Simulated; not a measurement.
# The (000-1) surface of wurtzite AlN, N-terminated, 2x2 with 3 NH2 on 4 top atoms (bottom of the slab: 3 H on 4 bottom sites)

Computed with HSE06, at the PBE geometry (plane waves to 420 eV, PAW).

Slab: 52 atoms, 14.2 Å thick at the start with caps and adatoms; k 3x3x1, smearing 0.025 eV, dipole-corrected; single point; no symmetry held, on the structure that PBE left; no spin, no spin-orbit, no U. It is one candidate, not shown to be the stable structure of the face.

```
Quantity                                                           Value
-----------------------------------------------  -----------------------
gap of the slab on its k-mesh                                    3.47 eV
highest filled level below the top vacuum level                  4.30 eV
cost                                             roughly 60 core-minutes
```
